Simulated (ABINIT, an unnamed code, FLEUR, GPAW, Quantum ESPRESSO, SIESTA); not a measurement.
Code comparison for KYMg6 (Amm2, 8 atoms in the cell)

Self-consistent single point.

```xyz
8
Lattice="5.3357 0.0000 0.0000 0.0000 3.5993 5.8438 0.0000 -3.5993 5.8438" Properties=species:S:1:pos:R:3 pbc="T T T"
K      2.6679     0.0000     3.8804
Y      2.6679     0.0000     9.8497
Mg     2.6679    -1.7362     6.8026
Mg     2.6679     1.7362     6.8026
Mg     0.0000    -1.9081     4.9699
Mg     0.0000     1.9081     4.9699
Mg     0.0000     0.0000     7.7631
Mg     0.0000     0.0000     1.7126
```

All programs got the same cell, k-point mesh and kind of occupations (in the unnamed code's words: kpoints.mp_grid.grid = 3 3 3; scf.occupations.method = gaussian; scf.occupations.width = 0.2 eV); potentials, basis and cutoffs are each program's usual ones.

```csv
code,model,pressure (GPa),largest force (eV/Å),k-points,cutoff
FLEUR,"PBEsol, all-electron FLAPW (FLEUR), scalar-relativistic valence",–,0.095,8,Kmax 3.8 1/bohr
SIESTA,"GGA PBEsol, numerical atomic orbitals DZP, PseudoDojo PBEsol standard norm-conserving potentials (rewritten from UPF to PSML)",-0.49,0.199,14,grid 300 Ry
ABINIT,"PBEsol, norm-conserving pseudopotentials (PseudoDojo nc-sr-04 PBEsol standard)",-0.81,0.101,8,42 Ha
unnamed code,"PBEsol, PAW files made with PBE",-0.81,0.094,8,420 eV
GPAW,"PBEsol, GPAW PAW datasets PBEsol (made by gpaw-setup)",-0.83,0.093,8,800 eV
Quantum ESPRESSO,"PBEsol, PseudoDojo standard norm-conserving (PBESOL) pseudopotentials",-0.80,0.101,8,85 Ry
```

Size of the force on each atom (eV/Å):

```csv
code,K1,Y2,Mg3,Mg4,Mg5,Mg6,Mg7,Mg8
FLEUR,0.031,0.057,0.064,0.064,0.095,0.095,0.052,0.038
SIESTA,0.040,0.079,0.122,0.122,0.199,0.199,0.077,0.025
ABINIT,0.029,0.060,0.057,0.057,0.101,0.101,0.055,0.032
unnamed code,0.030,0.059,0.063,0.063,0.094,0.094,0.051,0.038
GPAW,0.030,0.059,0.063,0.063,0.093,0.093,0.051,0.038
Quantum ESPRESSO,0.029,0.060,0.057,0.057,0.101,0.101,0.055,0.032
```

A dash marks a value that a program does not give, or that is left out as unsure.

The spread over the programs that give each value: pressure within 0.34 GPa; largest force within 0.106 eV/Å.

The starting cell comes from a database of computed structures (which also holds hypothetical and non-ambient phases and stackings), without a prior relaxation at this level. On the unnamed code's run: Without a gap this mesh is coarse (it stands for a supercell whose shortest vector is 16 Å).

Why do the programs differ, and what cannot be compared?

Differences of this kind can come from the potentials, where these differ, and from what each basis and cutoff leave unconverged. The zero of total energies and Fermi levels follows the potentials and each program's conventions, so they are not compared here. SIESTA uses small atom-centred bases, whose incompleteness enters pressures, forces and empty levels differently from a plane-wave cutoff. FLEUR treats all electrons, but the usual bases taken here (sphere radii, linearisation, local orbitals, empty states) were not tested for convergence, so the values are no reference for the others. The unnamed code's pressure is given at a fixed set of plane waves, as the other plane-wave codes print theirs. The programs reduce the same mesh by symmetry to different extents, which changes the work and not the result.

Left out of this page: CP2K (unsound by tests on forces, stress, charge or solver warnings); Elk (not drawn, or without a comparable value).

The unnamed code is a program for electronic structure.

Keys are those of the unnamed code.
